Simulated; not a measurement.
**Effect of biaxial strain −0.50 %, plane normal [001], relaxed out of plane on ZnCu**

Consider ZnCu in the CsCl type structure (space group Pm-3m, No. 221; a = 2.908 Å; relaxed with 0.1 eV smearing). Axes: x, y, z lie along the cube axes.

Modification: compressive biaxial strain of 0.50 % in the plane normal to [001], as in epitaxy on a mismatched substrate; the out-of-plane cell vector and the atoms relax.

The values are results of PBEsol (plane waves to 420 eV, PAW, spin-orbit coupling left out), not measurements. k-mesh 20×20×20 (Γ-centred); smearing 0.1 eV (Fermi–Dirac).

Volume per atom: 12.30 Å³ (base 12.30 Å³)
Shortest interatomic distance: 2.519 Å (base 2.519 Å)
Energy relative to the base (free energy F): 0.0 meV/atom
Pressure (mean of the normal stresses, compression positive): 0.0 GPa (base 0.0 GPa)
Band gap: zero (base zero)
Out-of-plane strain: +1.03 %
Mean in-plane stress (compression positive): −0.04 GPa

The in-plane stress is slightly tensile although the plane is compressed: at this level and smearing the cubic cell, held by its symmetry, shows no resistance to this tetragonal strain.

Cost of the whole job for the changed cell (relaxation, final SCF and bands): roughly 100 core-seconds.

Phonons were not computed. The final runs are not spin-polarised.

The program is a first-principles code.
